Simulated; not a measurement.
Take TiB₂ (space group P6/mmm, No. 191) as the base.

```yaml
crystal:
  lattice:
    - [3.02488, 0.00000, 0.00000]
    - [-1.51244, 2.61962, 0.00000]
    - [0.00000, 0.00000, 3.22383]
  atoms:
    - { symbol: Ti, position: [0.00000, 0.00000, 0.00000] }
    - { symbol: B, position: [0.33333, 0.66667, 0.50000] }
    - { symbol: B, position: [0.66667, 0.33333, 0.50000] }
```

The other end (x = 1) is HfB2 (space group P6/mmm, No. 191): 9.88 Å³/atom, gap zero.

The values are results of r2SCAN, no SOC, earlier PAW set, not measurements.

For the base:

The band gap is zero and the shortest interatomic distance is 3.300 bohr.

It is then changed as follows: a fraction x = 0.75 of the Ti sites is given to Hf, ordered in a cell of 12 atoms (starting symmetry Pmmm) and fully relaxed.

Starting cell:

```xyz
12
Lattice="-3.1417 0.0000 0.0000 0.0000 -5.4416 0.0000 0.0000 0.0000 6.6966" Properties=species:S:1:pos:R:3 pbc="T T T"
Hf     0.0000     0.0000     0.0000
Ti     0.0000     0.0000     3.3483
Hf    -1.5708    -2.7208     0.0000
Hf    -1.5708    -2.7208     3.3483
B      0.0000    -3.6277     1.6742
B      0.0000    -3.6277     5.0225
B     -1.5708    -0.9069     1.6742
B     -1.5708    -0.9069     5.0225
B     -1.5708    -4.5346     1.6742
B     -1.5708    -4.5346     5.0225
B      0.0000    -1.8139     1.6742
B      0.0000    -1.8139     5.0225
```

**Question.** Estimate the effect on the mixing energy, band gap, shortest interatomic distance and deviation of the volume from the linear.

**Answer.** The mixing energy amounts to +0.02 eV/atom (to 0.01 eV only: unlike meshes or grids); the band gap remains zero; the shortest interatomic distance rises by 0.046 bohr (3.300 bohr → 3.346 bohr); the deviation of the volume from the linear (Vegard-type) interpolation comes out as +0.3 %.

These are small ordered cells, not random alloys; other orderings at the same x differ. Whether these cells are dynamically stable was not tested. The final runs are not spin-polarised.
